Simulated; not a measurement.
The slab is Si(100) 2x1 dimer surface, one row of 4 dimers, 5 layers, bottom layer H-capped and fixed, every top atom capped by H; cell 7.7 x 15.3 Å; two neighbouring H replaced by OH; about 5 Å thick over the host's atoms, 24 atoms held; the lower dihydride is canted and the layers over it are shifted sideways by a few tenths of an Å, alike in all states. Calculation: PBE-D3(BJ) (plane waves to 420 eV, PAW). k mesh 2 x 1 x 1. The slab states were run without spin polarisation. No spin-orbit coupling. Slab thickness, cell and mesh are as stated and are not converged limits. Barriers come from a climbing-image nudged elastic band between relaxed ends, or a saddle search from its top (force threshold 0.05 eV/Å), without zero-point or thermal terms. The saddle order is not shown. The ends were relaxed from one prepared geometry each.

The reaction: H2O attacks the fragment of TMI (twice exchanged) and alkane forms, starting from the surface left by an earlier step (the surface fragment of TMI exchanges a second ligand with a neighbouring O-H group), after CH4 has left.

Start:

| atom | x (Å) | y (Å) | z (Å) |
|---|---|---|---|
| O(62) | 4.906 | 8.297 | 9.153 |
| O(64) | 8.466 | 8.283 | 9.120 |
| In(a0) | 6.659 | 9.084 | 9.829 |
| C(a5) | 6.757 | 10.890 | 10.992 |
| H(a6) | 5.950 | 10.884 | 11.732 |
| H(a7) | 7.735 | 10.945 | 11.481 |
| H(a8) | 6.632 | 11.742 | 10.316 |
| O(c0) | 7.301 | 7.224 | 11.155 |
| H(c1) | 7.683 | 7.392 | 12.032 |
| H(c2) | 8.070 | 7.199 | 10.519 |

End:

```
atom    x (Å)   y (Å)   z (Å)
------  -----  ------  ------
O(62)   4.856   8.269   9.152
O(64)   8.553   8.260   9.149
In(a0)  6.696   7.783   9.792
C(a5)   6.702  10.447  11.145
H(a6)   6.708  11.406  11.676
H(a7)   7.629  10.375  10.561
H(a8)   5.821  10.426  10.490
O(c0)   6.704   6.647  11.435
H(c1)   6.649   9.648  11.898
H(c2)   7.622   6.410  11.651
```

### Question
Give the geometry at the top of the path.

### Answer
```
atom    x (Å)  y (Å)  z (Å)
------  -----  -----  -----
O(62)    4.83   8.28   9.17
O(64)    8.56   8.29   9.16
In(a0)   6.70   8.58   9.86
C(a5)    6.72  10.53  11.26
H(a6)    6.11  10.80  12.13
H(a7)    7.71  10.98  11.32
H(a8)    6.18  11.02  10.42
O(c0)    6.80   7.95  11.92
H(c1)    6.83   9.23  11.78
H(c2)    7.66   7.58  12.18
```
It lies 1.38 eV over the start.

Here TMI is trimethylindium.
